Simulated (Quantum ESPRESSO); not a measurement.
**Convergence study of the k-point mesh for Y (P-3m1, 2 atoms in the cell)**

```yaml
crystal:
  lattice:
    - [1.81953, -3.15151, 0.00000]
    - [1.81953, 3.15151, 0.00000]
    - [0.00000, 0.00000, 5.71281]
  atoms:
    - { symbol: Y, position: [0.33333, 0.66667, 0.25875] }
    - { symbol: Y, position: [0.66667, 0.33333, 0.75000] }
```

Method: PBE, GBRV 1.5 ultrasoft (PBE) pseudopotentials (plane waves; Quantum ESPRESSO).

Base settings: ecutwfc = 40 Ry; ecutrho = 320 Ry; occupations = smearing; smearing = gauss; degauss = 0.0073499 Ry; potentials = {Y: y_pbe_v1.4.uspp.F.UPF}; K_POINTS = automatic 5 5 3 0 0 0; conv_thr = 1e-10 Ry.

The second cell is the first with its lattice scaled by 0.98.

Only quantities that move along the ladder and can be compared are tabulated.

The count of work is k-points × plane waves × bands × iterations; it is no time. Core times come from one kind of shared machine, to one figure; runs under 30 s give none.

The starting cell has typed, rounded lattice constants, without a prior relaxation at this level. Its lattice was rescaled by up to half a per cent. One atom was moved a little off its site on purpose. Without a gap this mesh is coarse (it stands for a supercell whose shortest vector is 17 Å).

| K_POINTS | free energy less the last step's (meV/atom) | energy of the compressed cell less the first (meV/atom) | pressure (GPa) | largest difference of a force vector from the last step's (eV/Å) | count of work / last | core time / last (rough) |
|---|---|---|---|---|---|---|
| automatic 2 2 1 0 0 0 | -614.26 | -92.02 | -8.38 | 0.044 | 0.0022 | – |
| automatic 3 3 2 0 0 0 | 48.53 | 7.76 | -0.62 | 0.016 | 0.0085 | – |
| automatic 4 4 3 0 0 0 | 26.39 | 15.83 | 0.18 | 0.024 | 0.012 | – |
| automatic 5 5 3 0 0 0 | 22.10 | 18.21 | 0.17 | 0.010 | 0.016 | – |
| automatic 6 6 4 0 0 0 | -6.75 | 19.44 | 0.18 | 0.007 | 0.031 | – |
| automatic 10 10 6 0 0 0 | -1.30 | 17.23 | 0.02 | 0.005 | 0.094 | – |
| automatic 12 12 7 0 0 0 | 0.74 | 18.33 | 0.12 | 0.003 | 0.15 | 0.2 |
| automatic 15 15 8 0 0 0 | -0.25 | 17.41 | 0.05 | 0.001 | 0.25 | 0.3 |
| automatic 18 18 10 0 0 0 | 0.07 | 17.65 | 0.07 | 0.000 | 0.36 | 0.4 |
| automatic 25 25 14 0 0 0 | 0.00 | 17.68 | 0.07 | 0.000 | 1.0 | 1 |

Coarsest K_POINTS that holds the pressure within 0.2 GPa of the last step, with all finer ones: automatic 4 4 3 0 0 0, at 0.012 of the last step's count of work; the step before is off by 0.69 GPa.

Coarsest K_POINTS that holds the energy of the compressed cell less the first within 2 meV/atom of the last step, with all finer ones: automatic 4 4 3 0 0 0, at 0.012 of the last step's count of work; the step before is off by 9.9 meV/atom.

Coarsest K_POINTS that holds the free energy within 0.5 meV/atom of the last step, with all finer ones: automatic 15 15 8 0 0 0, at 0.25 of the last step's count of work and about 0.3 of the last step's time; the step before is off by 0.74 meV/atom.

The energy difference between the two cells stays within 1 meV/atom of the last step's from automatic 10 10 6 0 0 0 on, the total only from automatic 12 12 7 0 0 0 on: much of the error is common to both cells and cancels.
